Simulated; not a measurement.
A 97-atom cell of N interstitial started as a split pair with N in wurtzite AlN, charge −1, off equilibrium (a step of a relaxation). Level of theory: PBE, PAW (plane waves to 420 eV). 2×2×2 shifted k-points, no spin polarisation. The relaxation began from the geometry relaxed at the charge before, with small random moves. Other starts of this defect can end lower.

```
97
Lattice="9.391 0.000 0.000 0.000 10.844 0.000 0.000 0.000 10.036" Properties=species:S:1:pos:R:3 pbc="T T T"
Al    -0.002     1.817     4.965
Al     0.052     3.845     2.538
Al     1.621     0.869     2.451
Al     1.571     4.540     5.007
N     -0.015     3.664     4.436
N      1.570     0.906     4.394
N      1.629     4.668     1.908
Al     0.032     1.796    10.075
Al    -0.011     3.623     7.491
Al     1.562     0.911     7.500
Al     1.537     4.506    10.044
N     -0.002     1.817     6.881
N     -0.025     3.639     9.369
N      1.595     0.892     9.387
N      1.567     4.534     6.913
Al     0.000     7.253     5.004
Al     0.015     9.095     2.475
Al     1.599     6.411     2.502
Al     1.569     9.951     4.986
N      0.004     7.256     1.911
N      0.001     9.055     4.403
N      1.569     6.357     4.422
N      1.675     9.850     1.903
Al     0.004     7.247    10.033
Al     0.004     9.051     7.525
Al     1.561     6.332     7.523
Al     1.573     9.956    10.042
N     -0.003     7.240     6.921
N      0.005     9.052     9.436
N      1.562     6.336     9.427
N      1.567     9.941     6.903
Al     3.123     1.809     4.987
Al     3.094     3.583     2.474
Al     4.729     0.887     2.499
Al     4.681     4.508     5.001
N      3.241     1.769     1.895
N      3.117     3.616     4.401
N      4.701     0.898     4.415
N      4.696     4.489     1.908
Al     3.123     1.803    10.037
Al     3.118     3.616     7.522
Al     4.690     0.914     7.518
Al     4.683     4.513    10.035
N      3.131     1.817     6.903
N      3.118     3.616     9.435
N      4.700     0.905     9.421
N      4.685     4.521     6.920
Al     3.136     7.237     5.021
Al     3.191     9.015     2.508
Al     4.691     6.281     2.500
Al     4.699     9.945     5.020
N      3.181     7.235     1.901
N      3.149     9.035     4.425
N      4.692     6.318     4.420
N      4.725     9.928     1.903
Al     3.132     7.233    10.023
Al     3.129     9.046     7.517
Al     4.691     6.325     7.522
Al     4.703     9.943    10.021
N      3.132     7.234     6.928
N      3.141     9.035     9.418
N      4.695     6.321     9.429
N      4.698     9.948     6.926
Al     6.245     1.819     5.017
Al     6.273     3.606     2.491
Al     7.672     0.736     2.544
Al     7.807     4.540     5.014
N      6.273     1.801     1.897
N      6.255     3.620     4.408
N      7.788     0.897     4.438
N      7.815     4.562     1.902
Al     6.270     1.806    10.010
Al     6.251     3.624     7.523
Al     7.824     0.920     7.492
Al     7.833     4.523    10.015
N      6.247     1.827     6.915
N      6.253     3.625     9.436
N      7.804     0.922     9.371
N      7.803     4.539     6.915
Al     6.253     7.225     5.021
Al     6.223     8.962     2.509
Al     7.821     6.360     2.494
Al     7.824     9.931     5.013
N      6.233     7.186     1.900
N      6.250     9.023     4.427
N      7.822     6.346     4.413
N      7.738     9.802     1.908
Al     6.258     7.235    10.024
Al     6.262     9.045     7.525
Al     7.826     6.336     7.525
Al     7.840     9.977    10.046
N      6.255     7.232     6.930
N      6.267     9.040     9.425
N      7.827     6.342     9.434
N      7.825     9.939     6.916
N      0.597     2.342     1.784
N     -0.147     0.977     1.780
```

Task: Which atoms (counted from 1) feel the largest forces, and how much energy is released by the end of this relaxation?

Result: 
```csv
atom,Fx,Fy,Fz,size (eV/Å)
N97,0.52,0.48,-0.29,0.77
N96,-0.09,-0.59,-0.25,0.65
Al2,-0.20,0.17,0.34,0.43
Al66,-0.22,0.03,0.32,0.39
```
Relaxation lowers the energy by 0.035 eV.
